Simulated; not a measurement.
Co, response to strain

Base system: Co in the hcp (Mg type) structure (space group P6_3/mmc, No. 194; ferromagnetic; relaxed with 0.1 eV smearing).

```
CELL_PARAMETERS angstrom
      2.45612     0.00000     0.00000
     -1.22806     2.12706     0.00000
      0.00000     0.00000     3.97170
ATOMIC_POSITIONS crystal
  Co 0.66667 0.33333 0.25000
  Co 0.33333 0.66667 0.75000
```

Cartesian axes are those of the cell as printed.

Strains are applied to the cell and any free atomic positions relax.

Calculations: DFT with PBEsol, PAW potentials and a 420 eV plane-wave cutoff, no spin-orbit coupling, earlier PAW set.

Candidates:
(a) tensor shear ε_yz = −0.37 %
(b) uniaxial strain ε_yy = +5.80 %
(c) isotropic strain −1.23 %
(d) strain tensor (xx, yy, zz, yz, xz, xy) = (+0.44, −0.77, +0.53, +1.47, −0.74, −0.60) %
(e) tensor shear ε_yz = +3.81 %

Notes on the quantities. energy relative to the base: free energy F.

### Question
Order them by energy relative to the base, highest first.

### Answer
(b) uniaxial strain ε_yy = +5.80 % (+39 meV/atom), (e) tensor shear ε_yz = +3.81 % (+20 meV/atom), (c) isotropic strain −1.23 % (+11 meV/atom), (d) strain tensor (xx, yy, zz, yz, xz, xy) = (+0.44, −0.77, +0.53, +1.47, −0.74, −0.60) % (+5.1 meV/atom), (a) tensor shear ε_yz = −0.37 % (+0.2 meV/atom)

The magnetic state is the one reached from the starting moments; the real material's order can differ, and small cells can't hold many antiferromagnetic ones. Stability against distortions was not tested. The base started in P-3m1 and relaxed to P6_3/mmc at this level.
